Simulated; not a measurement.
**BN, response to strain**

The parent structure is BN in the zinc blende structure (space group F-43m, No. 216).

```
CELL_PARAMETERS angstrom
      0.00000     1.81234     1.81234
      1.81234     0.00000     1.81234
      1.81234     1.81234     0.00000
ATOMIC_POSITIONS crystal
  B  0.00000 0.00000 0.00000
  N  0.25000 0.25000 0.25000
```

Strains are applied to the cell and any free atomic positions relax.

Method: PBE, PAW, cutoff 420 eV, no spin-orbit coupling.

Notes on the quantities. hole mass: degenerate bands, along [100].

```json
[
 {"change": "base", "pressure": "0.00 GPa", "hole mass": "0.50, 0.53, 0.53 mₑ (at Γ)", "volume per atom": "5.95 Å³"},
 {"change": "isotropic strain −2.00 %", "pressure": "25.16 GPa", "volume per atom": "5.60 Å³"},
 {"change": "isotropic strain −1.00 %", "pressure": "11.84 GPa", "volume per atom": "5.78 Å³"},
 {"change": "isotropic strain −0.50 %", "pressure": "5.74 GPa", "volume per atom": "5.86 Å³"},
 {"change": "isotropic strain +0.50 %", "pressure": "-5.40 GPa", "hole mass": "0.50, 0.54, 0.54 mₑ (at Γ)", "volume per atom": "6.04 Å³"},
 {"change": "isotropic strain +1.00 %", "pressure": "-10.49 GPa", "hole mass": "0.49, 0.54, 0.54 mₑ (at Γ)", "volume per atom": "6.13 Å³"},
 {"change": "isotropic strain +1.50 %", "pressure": "-15.27 GPa", "hole mass": "0.48, 0.55, 0.55 mₑ (at Γ)", "volume per atom": "6.22 Å³"},
 {"change": "isotropic strain +2.00 %", "pressure": "-19.76 GPa", "hole mass": "0.48, 0.55, 0.55 mₑ (at Γ)", "volume per atom": "6.32 Å³"},
 {"change": "isotropic strain +2.50 %", "pressure": "-23.97 GPa", "hole mass": "0.47, 0.55, 0.55 mₑ (at Γ)", "volume per atom": "6.41 Å³"},
 {"change": "isotropic strain +3.00 %", "pressure": "-27.93 GPa", "hole mass": "0.47, 0.56, 0.56 mₑ (at Γ)", "volume per atom": "6.50 Å³"}
]
```

The levels and masses belong to the bands next to the band gap. Effective masses come from finite differences of ±0.01 Å⁻¹. Stability against distortions was not tested.
